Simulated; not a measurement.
The reference is Lu in the hcp (Mg type) structure (space group P6_3/mmc, No. 194; a = 3.5061 Å, c = 5.4821 Å; relaxed with 0.1 eV smearing). Axes: x lies along a and z along c of the hexagonal cell.

Calculations: PBE, no SOC, earlier PAW set.

Before the change:

| Item | Result |
|---|---|
| Shortest interatomic distance | 6.439 bohr |
| Band gap | zero |

It is then changed as follows: strain tensor (xx, yy, zz, yz, xz, xy) = (+0.74, −0.65, −0.51, −1.21, +0.26, +0.13) %, atoms relaxed at fixed cell.

Problem. Predict the new shortest interatomic distance, stress, energy relative to the base and band gap.

Solution. The shortest interatomic distance shrinks by 0.092 bohr (6.439 bohr → 6.347 bohr); the stress (xx, yy, zz, yz, xz, xy; compression positive) is (-0.3, 0.5, 0.5, 0.7, -0.2, -0.1) GPa; the energy increases by 2.5 meV/atom; the band gap remains zero.

Stability against distortions was not tested.
